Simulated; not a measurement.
## Effect of pressure 2.1 GPa on TeO2

Take TeO2 (space group P2_12_12_1, No. 19; a = 4.996 Å, b = 4.999 Å, c = 7.653 Å) as the base.

Modification: cell and atoms relaxed at a pressure of 2.1 GPa.

The values are results of Kohn–Sham DFT with the PBE functional, run with PAW and 420 eV plane waves, spin-orbit coupling left out, earlier PAW set, not measurements. k-mesh 6×6×4 (Γ-centred); smearing 0.05 eV (Fermi–Dirac).

The volume per atom drops by 0.93 Å³, from 15.93 Å³ to 15.00 Å³ and the shortest interatomic distance rises by 0.015 bohr, from 3.604 bohr to 3.619 bohr. The enthalpy H = E + PV relative to the base's energy amounts to +0.20 eV/atom and the band gap stays 2.90 eV. The gap character comes out as indirect, k = (1/3, 0, 1/4) in the run's primitive reciprocal basis → M–Γ (50 % along) and the smallest direct gap goes up by 0.02 eV (2.96 eV → 2.98 eV).

Final structure:

```xyz
12
Lattice="4.8871 0.0000 0.0000 0.0000 4.8872 0.0000 0.0000 0.0000 7.5382" Properties=species:S:1:pos:R:3 pbc="T T T"
Te     3.5480     2.5610     2.8268
Te     3.7827     2.3263     6.5960
Te     1.1044     4.7699     4.7114
Te     1.3391     0.1174     0.9423
O      2.4499     0.6947     7.0314
O      4.8808     4.1925     3.2622
O      0.0064     1.7489     0.5069
O      2.4372     3.1383     4.2760
O      1.9165     1.2281     2.3914
O      0.5270     3.6591     6.1605
O      4.3601     1.2155     5.1468
O      2.9706     3.6717     1.3777
```

Spin-orbit coupling, missing from the scalar runs, can matter with Te. Load acts through the strain it causes; cell and atoms are relaxed under it. Whether these cells are dynamically stable was not tested. Labels are those of the standard path for the cell's own space group.
